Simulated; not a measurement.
Start from Sr in the fcc (Cu type) structure (space group Fm-3m, No. 225; a = 6.105 Å; relaxed with 0.1 eV smearing). Axes: x, y, z lie along the cube axes.

Calculations: r2SCAN, spin-orbit coupling left out, earlier PAW set.

A first run, uniaxial strain ε_zz = −2.05 %, gives secant values C11 ≈ 15 GPa and C12 ≈ 11 GPa from its stress. A second run applies isotropic strain +2.51 %.

**Question.** What does linear elasticity predict for the bulk modulus −ΔP/(ΔV/V₀) in the second run, and what does the run give?

**Answer.** Linear elasticity: (C11 + 2 C12)/3 = 12 GPa. The run gives 10 GPa; any difference comes from nonlinear terms at these strains and numerical noise.

Whether these cells are dynamically stable was not tested.
